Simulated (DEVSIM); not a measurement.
Structure: TaN/ZrO2/p-Ge capacitor, at 400 K.

```tsv
layer (left to right)	material	thickness (nm)	Na (cm⁻³)
1	ZrO2	13.0	-
2	Ge	520	1.3e18
```

Metal gate on the left, work function 4.4 eV. Fixed charge at the semiconductor interface 0 cm⁻² (in units of +e); no interface traps.

The device is made up for the run: typed textbook-type constants, with dimensions and the other settings drawn at random. Values at 300 K; Nc and Nv go as T^1.5, mobilities as T to minus their exponent, the gap by Varshni's rule with the affinity fixed.

| parameter | ZrO2 | Ge |
|---|---|---|
| gap (eV) | 5.7 | 0.664 |
| affinity (eV) | 2.6 | 4 |
| permittivity | 25 | 16 |
| Nc (cm⁻³) | - | 1.04e19 |
| Nv (cm⁻³) | - | 6e18 |
| Varshni α (eV/K) | - | 0.000477 |
| Varshni β (K) | - | 235 |

Model (solved in DEVSIM): 1D Poisson equation in equilibrium, Boltzmann statistics, complete ionisation; no quantum confinement or tunnelling. Metal contacts follow the ideal Schottky-Mott rule: no Fermi-level pinning, no interface dipoles.

### Question
Tabulate band edges, carrier densities and field at 0.3 V on the gate.

### Answer
Energies count from the Fermi level of the right contact; mesh points crowd at the junctions.

```
x (μm)     Ec (eV)  Ev (eV)  n (cm⁻³)  p (cm⁻³)  field (V/cm)
---------  -------  -------  --------  --------  ------------
0.000        1.500   -4.200     < 1e2     < 1e2        160000
0.0009867    1.516   -4.184     < 1e2     < 1e2        160000
0.002772     1.544   -4.155     < 1e2     < 1e2        160000
0.005682     1.591   -4.109     < 1e2     < 1e2        160000
0.01012      1.662   -4.038     < 1e2     < 1e2        160000
0.01188      1.691   -4.009     < 1e2     < 1e2        160000
0.01296      1.708   -3.992     < 1e2     < 1e2        180000
0.01454      0.346   -0.278    7.1e14    2.9e15        230000
0.01698      0.397   -0.227    1.6e14    1.3e16        190000
0.02160      0.470   -0.154    1.9e13    1.1e17        130000
0.03102      0.539   -0.085    2.6e12    7.9e17         33000
0.05797      0.556   -0.068    1.6e12    1.3e18           150
0.09943      0.556   -0.068    1.6e12    1.3e18           ≈ 0
0.1782       0.556   -0.068    1.6e12    1.3e18           ≈ 0
0.3600       0.556   -0.068    1.6e12    1.3e18           ≈ 0
0.4455       0.556   -0.068    1.6e12    1.3e18           ≈ 0
0.4874       0.556   -0.068    1.6e12    1.3e18           ≈ 0
0.5104       0.556   -0.068    1.6e12    1.3e18           ≈ 0
0.5239       0.556   -0.068    1.6e12    1.3e18           ≈ 0
0.5290       0.556   -0.068    1.6e12    1.3e18           ≈ 0
0.5314       0.556   -0.068    1.6e12    1.3e18           ≈ 0
0.5330       0.556   -0.068    1.6e12    1.3e18           ≈ 0
```
